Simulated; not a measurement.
**Bi4Te3, and stackings of a hypothetical BiTe2 layer cut from it**

Take Bi4Te3 (space group R-3m, No. 166; a = 4.445 Å, c = 41.553 Å (hexagonal axes)) as the base.

The three one-layer cells hold only a Te–Bi–Te layer, so they are hypothetical BiTe2 and not Bi4Te3: the effect of stacking shows among these three, while their differences from the base also come from the changed composition. Each stacking is fully relaxed; a/√3 is a third of the long diagonal of a hexagonal layer's cell, and shifts in brackets are in units of the in-plane vectors.

Method: plane-wave PAW DFT at the PBE-D3(BJ) level (unnamed code 420 eV), spin-orbit coupling left out.

```tsv
case	density	shortest interatomic distance	space group
base	8.54 g/cm³	3.063 Å	R-3m (No. 166)
one layer a cell, next layer not shifted, start P3m1	7.87 g/cm³	3.150 Å	P-3m1 (No. 164)
one layer a cell, next layer shifted by a/√3 one way, start R3m	7.07 g/cm³	3.004 Å	R-3m (No. 166)
one layer a cell, next layer shifted by a/√3 the other way, start R3m	7.90 g/cm³	3.119 Å	R-3m (No. 166)
```

No phonon test of stability was made. All final runs are without spin polarisation.
